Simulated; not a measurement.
A geometry from early in the relaxation of a constructed model of the (111) surface of fcc Pt, a layer of Zr in place of the third plane (bottom of the slab: a bare face, its two planes held).

```
CELL_PARAMETERS angstrom
      2.80721     0.00000     0.00000
     -1.40361     2.43112     0.00000
      0.00000     0.00000    28.00000
ATOMIC_POSITIONS crystal
  Pt 0.33333 0.66667 0.28699
  Pt 0.66667 0.33333 0.36885
  Pt 0.00000 0.00000 0.45071
  Zr 0.33333 0.66667 0.54093
  Pt 0.66667 0.33333 0.63115
  Pt 0.00000 0.00000 0.71301
```

Set-up: 6 atoms, 11.9 Å thick at the start; mesh 15x15x1; 0.1 eV smearing; dipole correction on; one frame; symmetry of the start imposed; no spin, no spin-orbit, no U.

Task: Which of the free atoms feel forces over three tenths of the largest in PBE, and what are they? Held atoms (counted from 1): 1, 2.

Result: 

```tsv
atom	Fx (eV/Å)	Fy	Fz
Pt5	0.00	0.00	-1.46
Pt3	0.00	0.00	1.05
Pt6	0.00	0.00	0.60
```
